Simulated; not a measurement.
# Gaps of 9 crystals under hydrostatic pressure

Cells relaxed with PBEsol to the stress (compression positive), bands by PBEsol with spin-orbit coupling, rigid bands (plane waves, PAW). The ln V is that of the volume.

| Crystal | gap unloaded (eV) | tension (GPa) | ln V (%) | gap (eV) | compression (GPa) | ln V (%) | gap (eV) |
|---|---|---|---|---|---|---|---|
| zincblende CdTe (F-43m) | 0.378 | -2.00 | 5.53 | 0.223 | 2.00 | -4.35 | 0.505 |
| zincblende ZnSe (F-43m) | 1.114 | -2.00 | 3.32 | 0.986 | 2.00 | -2.86 | 1.228 |
| zincblende AlAs (F-43m) | 1.247 | -2.00 | 2.93 | 1.294 | 2.00 | -2.63 | 1.200 |
| zincblende BeTe (F-43m) | 1.541 | -2.00 | 3.56 | 1.628 | 2.00 | -3.11 | 1.459 |
| rocksalt TlBr (Fm-3m) | 1.600 | -2.00 | 13.51 | 2.047 | 2.00 | -7.85 | 1.264 |
| rocksalt MgSe (Fm-3m) | 1.636 | -2.00 | 3.31 | 1.586 | 2.00 | -2.91 | 1.681 |
| zincblende ZnS (F-43m) | 2.067 | -2.00 | 2.70 | 1.952 | 2.00 | -2.39 | 2.170 |
| zincblende BeSe (F-43m) | 2.322 | -2.00 | 2.66 | 2.380 | 2.00 | -2.39 | 2.267 |
| rocksalt MgS (Fm-3m) | 2.697 | -2.00 | 2.71 | 2.642 | 2.00 | -2.43 | 2.744 |

Problem. Work out the change of the gap per unit ln V on each side. Which crystal has the largest change per unit ln V under tension, and does its size follow the gap?

Solution. 
| Crystal | tension (eV) | compression (eV) |
|---|---|---|
| CdTe (F-43m) | -2.8 | -2.9 |
| ZnSe (F-43m) | -3.9 | -4.0 |
| AlAs (F-43m) | 1.6 | 1.8 |
| BeTe (F-43m) | 2.4 | 2.6 |
| TlBr (Fm-3m) | 3.3 | 4.3 |
| MgSe (Fm-3m) | -1.5 | -1.5 |
| ZnS (F-43m) | -4.3 | -4.3 |
| BeSe (F-43m) | 2.2 | 2.3 |
| MgS (Fm-3m) | -2.0 | -1.9 |

Strongest per unit ln V under tension (at equal load TlBr's gap changes most, since its volume gives way most), with those that 0.01 eV in the gaps can't tell from it: ZnSe (F-43m), ZnS (F-43m). The rank correlation of the size under tension with the unloaded gap is -0.23. In 0 of 9 crystals the two values differ in sign, which marks a turning point of the gap near zero load.

Gaps are resolved to about 0.01 eV, and the values are means up to the load shown; the lowest valley can differ between crystals and loads. Every relaxation keeps its starting phase, so transitions and fracture can't show.

TlBr (Fm-3m) is not the form stable at room temperature and pressure; it is a metastable, high-pressure, high- or low-temperature or hypothetical form.
